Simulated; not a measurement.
```
CELL_PARAMETERS angstrom
     17.00000     0.00000     0.00000
      0.00000    18.00000     0.00000
      0.00000     0.00000     5.16071
ATOMIC_POSITIONS crystal
  Al 0.40483 0.44810 0.00145
  N  0.41174 0.45187 0.37341
  Al 0.40483 0.55190 0.50145
  N  0.41174 0.54813 0.87341
  Al 0.50000 0.39621 0.50145
  N  0.50000 0.40374 0.87341
  Al 0.50000 0.60379 0.00145
  N  0.50000 0.59626 0.37341
  Al 0.59517 0.44810 0.00145
  N  0.58826 0.45187 0.37341
  Al 0.59517 0.55190 0.50145
  N  0.58826 0.54813 0.87341
  H  0.32719 0.40577 0.90631
  H  0.36209 0.42480 0.43839
  H  0.32719 0.59423 0.40631
  H  0.36209 0.57520 0.93839
  H  0.50000 0.31154 0.40629
  H  0.50000 0.34960 0.93840
  H  0.50000 0.68846 0.90629
  H  0.50000 0.65040 0.43840
  H  0.67281 0.40577 0.90631
  H  0.63791 0.42480 0.43839
  H  0.67281 0.59423 0.40631
  H  0.63791 0.57520 0.93839
```

Levels: PBE (plane waves to 420 eV, PAW); r2SCAN (plane waves to 500 eV, PAW); HSE06. Unmarked values and the geometry are of the first. Mesh 1×1×6. No spin polarisation. Periodic along z alone, with about 11 Å of vacuum beside it. A model structure. Only distortions within the start's symmetry and period were free. HSE06 ran on a 1×1×4 mesh and at PBE's edge points. Buckling under compression is shut out by symmetry and the short period.

Question: Say what this body is, and give its properties.

Answer: H-capped wurtzite AlN nanowire along [0001], 12 atoms a period besides the caps. An idealised model, cut from the bulk lattice.
| Quantity | Result |
|---|---|
| largest distance between nuclei across the axis | 6.78 Å |
| energy over the bulk wurtzite AlN and H2 molecule | +250 meV per atom other than the caps |
| PBE gap | 5.64 eV, indirect, from Γ to k = 0.448 × 2π/c |
| electron mass along the axis (PBE) | 0.60 mₑ |
| hole mass along the axis (PBE) | 3.2 mₑ |
| valence and conduction edges under the vacuum level (PBE) | 6.88 and 1.24 eV |
| r2SCAN gap at this geometry | 6.34 eV |
| HSE06 gap at this geometry | 6.92 eV |
| axial stiffness dF/dε | 54 nN |
